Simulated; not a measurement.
SiO2, response to strain and stress

Consider SiO2 (space group P4_2/nmc, No. 137).

```yaml
crystal:
  lattice:
    - [2.83622, 0.00000, 0.00000]
    - [0.00000, 2.83622, 0.00000]
    - [0.00000, 0.00000, 9.69063]
  atoms:
    - { symbol: Si, position: [0.00000, 0.00000, 0.00000] }
    - { symbol: Si, position: [0.50000, 0.50000, 0.50000] }
    - { symbol: O, position: [0.00000, 0.50000, 0.08847] }
    - { symbol: O, position: [0.00000, 0.50000, 0.58847] }
    - { symbol: O, position: [0.50000, 0.00000, 0.41153] }
    - { symbol: O, position: [0.50000, 0.00000, 0.91153] }
```

Cartesian axes are those of the cell as printed.

Atoms relax in every strained cell; under biaxial strain the out-of-plane vector relaxes, under stress the whole cell.

Level of theory: plane-wave PAW DFT at the PBE level (unnamed code 420 eV), scalar-relativistic without spin-orbit coupling.

| change | band gap | smallest direct gap | gap character | pressure | volume per atom |
|---|---|---|---|---|---|
| base | 5.04 eV | 5.34 eV | indirect, M–Γ (48 % along) → Γ | 0.00 GPa | 12.99 Å³ |
| biaxial strain +2.88 %, plane normal [001] | 4.46 eV | 4.86 eV | indirect, M–Γ (45 % along) → Γ | -5.41 GPa | 12.90 Å³ |
| isotropic strain +3.03 % | 4.48 eV | 4.88 eV | indirect, M–Γ (45 % along) → Γ | -5.47 GPa | 14.21 Å³ |
| isotropic strain +5.84 % | 3.94 eV | 4.41 eV | indirect, M–Γ (40 % along) → Γ | -9.22 GPa | 15.40 Å³ |
| uniaxial strain ε_zz = +1.57 % | 5.05 eV | 5.34 eV | indirect, M–Γ (48 % along) → Γ | -0.06 GPa | 13.20 Å³ |

No symmetry-breaking start was tried, so stability is untested. This SiO2 is a hypothetical layered phase: sheets of corner-sharing SiO4 tetrahedra stacked along z, with no Si–O bonds between them. PBE without a dispersion correction barely binds such sheets, so the layer spacing, the volumes and the very soft response along z are uncertain.
